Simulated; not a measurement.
Take InAs in the zinc blende structure (space group F-43m, No. 216; a = 6.1096 Å) as the base. Axes: x, y, z lie along the cube axes.

Calculations: DFT with r2SCAN, PAW potentials and a 500 eV plane-wave cutoff, without spin-orbit coupling.

Strains are applied to the cell and any free atomic positions relax.

One change was made to it. Results:

```tsv
quantity	base	after
pressure (mean of the normal stresses, compression positive)	0.0 kbar	18.4 kbar
shortest interatomic distance	2.646 Å	2.619 Å
valley order (the lowest conduction-band minima on the path, energy above the VBM, named in the base's zone)	Γ 0.08 eV; L along ⟨111⟩ 1.25 eV	Γ 0.15 eV; L along [1-11] 1.22 eV; X along [001] 1.64 eV
```

Name the change that was made.
(A) uniaxial strain ε_zz = −2.00 %
(B) uniaxial strain ε_zz = −3.00 %
(C) uniaxial strain ε_zz = −0.50 %
(D) uniaxial strain ε_zz = −2.50 %
(E) uniaxial strain ε_zz = −1.50 %

B, uniaxial strain ε_zz = −3.00 %. For comparison, the valley order in the other runs: uniaxial strain ε_zz = −0.50 % gives Γ 0.09 eV; L along [1-11] 1.25 eV; uniaxial strain ε_zz = −1.50 % gives Γ 0.11 eV; L along [1-11] 1.24 eV; uniaxial strain ε_zz = −2.50 % gives Γ 0.14 eV; L along [1-11] 1.22 eV; uniaxial strain ε_zz = −2.00 % gives Γ 0.12 eV; L along [1-11] 1.23 eV.

The levels and masses belong to the bands next to the band gap. Stability against distortions was not tested.
